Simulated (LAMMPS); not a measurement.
One dislocation with several potentials (radii follow their cost): a straight 1/2<110> 60° mixed dislocation in SiC (zinc blende), in a cylinder whose rim holds the anisotropic elastic field, partials started 4 glide steps apart, in the glide set.

Potentials compared:
- MEAM SiC.meam: classical force field (static), pair style meam, file SiC.meam (LAMMPS)
- SiC.edip: classical force field (static), pair style edip/multi, file SiC.edip (LAMMPS)
- SiC.gw: classical force field (static), pair style gw, file SiC.gw (LAMMPS)
- SiC.vashishta: classical force field (static), pair style vashishta, file SiC.vashishta (LAMMPS); P. Vashishta, R. K. Kalia, A. Nakano, and J. P. Rino. J. Appl. Phys. 101, 103515 (2007).

```csv
potential,energy factor K,core energy at a radius of one Burgers vector
SiC.edip,185 GPa,1.06 eV/Å
MEAM SiC.meam,205 GPa,1.41 eV/Å
SiC.gw,87.3 GPa,0.56 eV/Å
SiC.vashishta,168 GPa,0.89 eV/Å
```

Caution (3 of the 4 rows): potentials that reach first neighbours alone give the stacking fault next to no energy, so partial spacings and core energies hang on the start.

Caution: the species at the cores follow from the construction and aren't recorded.

Caution: a line period of one Burgers vector keeps the cores from the reconstructions that double the period.
